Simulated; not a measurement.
Consider KCl in the rock salt structure (space group Fm-3m, No. 225; a = 6.3814 Å). Axes: x, y, z lie along the cube axes.

Computed with PBE (PAW, scalar-relativistic without spin-orbit coupling).

The change: the cell is scaled by 0.9800 in all directions, atoms relaxed at fixed cell.

Predict the stress tensor and what it implies for the stiffness.

Stress of the strained cell less that of the base (GPa, compression positive):
```
   1.14    0.00    0.00
   0.00    1.14    0.00
   0.00    0.00    1.14
```

Then B = −ΔP/(ΔV/V₀) with ΔV/V₀ = -0.0588 gives secant stiffness values (nonlinear terms included at this strain): B ≈ 19 GPa.

As a check, the harmonic strain energy −½ V₀ Δσ:ε is 6.9 meV/atom; the computed energy rise is 6.4 meV/atom.

No phonon test of stability was made.
